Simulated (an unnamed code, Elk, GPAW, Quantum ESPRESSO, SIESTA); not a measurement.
Code comparison for NaNiO₂ (P2_1/c, 8 atoms in the cell)

Self-consistent single point, at a second geometry (lattice scaled by 0.98). First geometry:

```
NaNiO2
1.0
    5.40214     0.00000     0.00000
    0.00000     3.00088     0.00000
   -1.42080     0.00000     4.80165
Na Ni O
2 2 4
Direct
  0.50000   0.50000   0.50000
  0.50000   0.00000   0.00000
  0.00000   0.50000   0.00000
  0.00000   0.00000   0.50000
  0.80556   0.45579   0.26238
  0.19444   0.54421   0.73762
  0.19444   0.95579   0.23762
  0.80556   0.04421   0.76238
```
Moments meant for the start (each program seeds them in its own way; μB, in the order of the atoms Na Na Ni Ni O O O O): 0.0 0.0 2.0 2.0 0.0 0.0 0.0 0.0.

Shared settings, as the unnamed code writes them: kpoints.mp_grid.grid = 3 5 3; scf.occupations.method = fermi_dirac; scf.occupations.width = 0.05 eV. Potentials and cutoffs stand in the table.

```tsv
code	model	ΔF from the first geometry (meV/atom)	pressure (GPa)	largest force (eV/Å)	size of the net moment (μB/atom)	cutoff
GPAW	PBEsol, GPAW PAW datasets PBEsol (made by gpaw-setup)	29.2	–	0.411	0.25	950 eV
SIESTA	GGA PBEsol, numerical atomic orbitals DZP, PseudoDojo PBEsol standard norm-conserving potentials (rewritten from UPF to PSML)	10.5	9.28	0.538	0.25	grid 350 Ry
Quantum ESPRESSO	PBEsol, PseudoDojo standard norm-conserving (PBESOL) pseudopotentials	16.0	10.31	0.211	0.25	100 Ry
unnamed code	PBEsol, PAW files made with PBE	17.2	10.23	0.234	0.25	default
Elk	PBEsol, all-electron FP-LAPW, Elk's shipped species files, default APW+lo basis	19.4	–	–	0.25	default
```

For the unnamed code (by 0.4 GPa) the energy change implies a higher mean pressure, against the two pressures, than for the other programs: a sign of finite-basis (Pulay) stress.

A dash marks a value that a program does not give, or that is left out as unsure.

On the unnamed code's run: the magnetic order is the one reached from the typed start; others were not searched systematically.

The spread over the programs that give each value: ΔF from the first geometry within 18.7 meV/atom; pressure within 1.03 GPa; largest force within 0.327 eV/Å; size of the net moment within 0.00 μB/atom. The spread in ΔF comes mostly from GPAW (29.2) and SIESTA (10.5), while Quantum ESPRESSO, the unnamed code and Elk lie between 16.0 and 19.4 meV/atom. GPAW's forces are off as well, so its ΔF is suspect (datasets, cutoff or another electronic state; the cause was not traced) and should not be read as what PBEsol gives.

SIESTA uses small atom-centred bases, whose incompleteness enters pressures, forces and empty levels differently from a plane-wave cutoff. Elk treats all electrons, but the usual bases taken here (sphere radii, linearisation, local orbitals, empty states) were not tested for convergence, so the values are no reference for the others. The unnamed code's pressure is given at a fixed set of plane waves, as the other plane-wave codes print theirs; with its correction for the finite basis it is 10.68 GPa (the shift of 0.45 GPa shows how far the cutoff is from converged). The pressure of GPAW is left out: its cutoff lies under the one at which its stress was checked. In the force vectors, GPAW (by 0.189) and SIESTA (by 0.306) lie more than 0.08 eV/Å from the median of the plane-wave programs.

The shared mesh is coarse (it stands for a supercell whose shortest vector is 15 Å), so the values are not converged in it.

The starting cell comes from a database of computed structures (which also holds hypothetical and non-ambient phases and stackings), without a prior relaxation at this level. For this run, on top of that: lattice scaled by 0.98.

Keys are those of the unnamed code.
